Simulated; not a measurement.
**YN, response to strain**

The parent structure is YN in the rock salt structure (space group Fm-3m, No. 225; a = 4.906 Å). Axes: x, y, z lie along the cube axes.

Strains are applied to the cell and any free atomic positions relax.

The values are results of PBE, spin-orbit coupling left out, earlier PAW set, not measurements.

Candidates:
(a) uniaxial strain ε_xx = +1.57 %
(b) uniaxial strain ε_xx = +2.13 %
(c) isotropic strain −0.54 %

Notes on the quantities. energy relative to the base: free energy F.

Task: Order them by energy relative to the base, highest first.

Result: (b) uniaxial strain ε_xx = +2.13 % (+6.0 meV/atom), (a) uniaxial strain ε_xx = +1.57 % (+3.3 meV/atom), (c) isotropic strain −0.54 % (+2.0 meV/atom)

Whether these cells are dynamically stable was not tested.
